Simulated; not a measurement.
Start from B (space group I4_132, No. 214; a = 4.6330 Å; a hypothetical phase, not in the database extracts checked).

Method: PBEsol, no SOC.

Base values:

The shortest interatomic distance is 3.095 bohr and the smallest direct gap is 2.64 eV. The gap character is indirect, from a valence-band maximum on the line P–H to a conduction-band minimum on Γ–P.

It is then changed as follows: cell and atoms relaxed at a pressure of 7.5 GPa.

Problem. Estimate the effect on the shortest interatomic distance, smallest direct gap and gap character.

Solution. The shortest interatomic distance decreases by 0.0627 bohr, from 3.095 bohr to 3.033 bohr; the smallest direct gap grows by 0.09 eV (2.64 eV → 2.73 eV); the gap character does not change: it stays indirect, P–H → Γ–P, and any shift of the band edges along these lines is too small for the k-point sampling to resolve.

Load acts through the strain it causes; cell and atoms are relaxed under it. No phonon test of stability was made. Competing high-pressure phases were not computed.
